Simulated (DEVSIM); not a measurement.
Structure: Mo/ZrO2/n-Ge capacitor, at 300 K.

Layer 1 from the left is ZrO2, thickness (nm) 25.0. Layer 2 from the left is Ge, thickness (nm) 4300, Nd (cm⁻³) 1.9e16.

Metal gate on the left, work function 4.6 eV. Fixed charge at the semiconductor interface 4.5e11 cm⁻² (in units of +e); no interface traps.

This is a model device: material constants are rounded textbook-type values typed into the input, and sizes, dopings and lifetimes were drawn at random. Values at 300 K.

ZrO2: gap (eV) 5.7, affinity (eV) 2.6, permittivity 25. Ge: gap (eV) 0.664, affinity (eV) 4, permittivity 16, Nc (cm⁻³) 1.04e19, Nv (cm⁻³) 6e18.

Model (solved in DEVSIM): 1D Poisson equation in equilibrium, Boltzmann statistics, complete ionisation; no quantum confinement or tunnelling. Metal contacts follow the ideal Schottky-Mott rule: no Fermi-level pinning, no interface dipoles.

Task: What does the simulation give for the threshold voltage (band bending 2φF), the flat-band voltage?

Result: threshold voltage (band bending 2φF) -0.06 V; flat-band voltage 0.36 V.
